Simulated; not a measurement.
A 64-atom cell of Si on the Ge site in ordered Si7Ge alloy, charge 0, off equilibrium (a step of a relaxation). All values below come from PBE, PAW (plane waves to 420 eV). 2×2×2 shifted k-points, no spin polarisation. The relaxation began from host sites, with small random moves.

```
64
Lattice="11.001 0.000 0.000 0.000 11.001 0.000 0.000 0.000 11.001" Properties=species:S:1:pos:R:3 pbc="T T T"
Si    -0.001     0.003    -0.013
Si     0.001     2.738     2.729
Si     1.375     1.377     1.360
Si     1.389     4.110     4.098
Si     2.748     0.003     2.739
Si     2.749     2.744     0.002
Si     4.105     1.391     4.101
Si     4.101     4.100     1.382
Ge    -0.001     0.006     5.501
Si     0.007     2.732     8.268
Si     1.395     1.399     6.889
Si     1.389     4.111     9.602
Si     2.753     0.000     8.248
Si     2.748     2.755     5.490
Si     4.117     1.391     9.608
Si     4.110     4.109     6.888
Ge     0.001     5.502    -0.004
Si    -0.009     8.262     2.733
Si     1.392     6.890     1.390
Si     1.384     9.616     4.108
Si     2.752     5.502     2.744
Si     2.743     8.267     0.007
Si     4.117     6.896     4.105
Si     4.105     9.611     1.388
Ge     0.000     5.505     5.494
Si     0.009     8.253     8.251
Si     1.386     6.903     6.894
Si     1.368     9.639     9.630
Si     2.749     5.502     8.247
Si     2.747     8.258     5.496
Si     4.106     6.898     9.609
Si     4.101     9.616     6.899
Ge     5.511    -0.006    -0.002
Si     5.500     2.753     2.746
Si     6.897     1.393     1.384
Si     6.896     4.107     4.106
Si     8.258    -0.001     2.740
Si     8.257     2.746     0.000
Si     9.610     1.384     4.103
Si     9.614     4.113     1.392
Ge     5.498     0.001     5.494
Si     5.509     2.748     8.248
Si     6.902     1.387     6.890
Si     6.904     4.101     9.614
Si     8.266    -0.010     8.248
Si     8.262     2.750     5.494
Si     9.639     1.367     9.632
Si     9.617     4.105     6.892
Ge     5.501     5.499    -0.003
Si     5.508     8.251     2.740
Si     6.904     6.896     1.382
Si     6.901     9.619     4.092
Si     8.258     5.504     2.751
Si     8.261     8.258    -0.009
Si     9.611     6.903     4.099
Si     9.646     9.626     1.373
Ge     5.506     5.503     5.499
Si     5.500     8.254     8.252
Si     6.896     6.894     6.891
Si     6.907     9.613     9.605
Si     8.257     5.493     8.246
Si     8.250     8.252     5.489
Si     9.610     6.888     9.604
Si     9.611     9.604     6.879
```

Problem. Which atoms (counted from 1) feel the largest forces, and how much energy is released by the end of this relaxation?

Solution. 
| atom | Fx | Fy | Fz | size (eV/Å) |
|---|---|---|---|---|
| Si56 | -0.17 | 0.15 | -0.20 | 0.31 |
| Si18 | 0.22 | -0.10 | 0.14 | 0.28 |
Relaxation lowers the energy by 0.024 eV.
